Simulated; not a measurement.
Defect migration in silicon strained by -1.5 % along x and y, z held: interstitial H, charge state +1. The step: a concerted move, in which H travels most; the atom moves 1.74 Å along (-0.23, -0.22, -0.03) of the unit cell; the moving atom starts with neighbours 2 Si at 1.58 Å and ends with 2 Si at 1.59 Å. DFT values are from the program (plane-wave PAW, 420 eV unless said) in a cell of 64 host sites, spin-restricted, static, with no finite-size correction. The charge state is imposed; whether it is stable for some Fermi level was not computed. Sites that were not tried may lie lower. For the PBE band: the saddle point's order was not checked, and it lies on a symmetry element of the cell, where a band can be held.

| Level | Forward barrier (eV) | Cost of the band or of the saddle's single point |
|---|---|---|
| CHGNet universal potential (has no charge state), its own band | 0.69 | - |
| PBE, a 2×2×2 k-point mesh shifted by half a step, band relaxed | 0.33 | very roughly 50 core-minutes |
| PBE, a 3×3×3 k-point mesh shifted by half a step, same geometries | 0.33 | about 7 core-minutes (a rough figure) |

The program is an electronic-structure code.
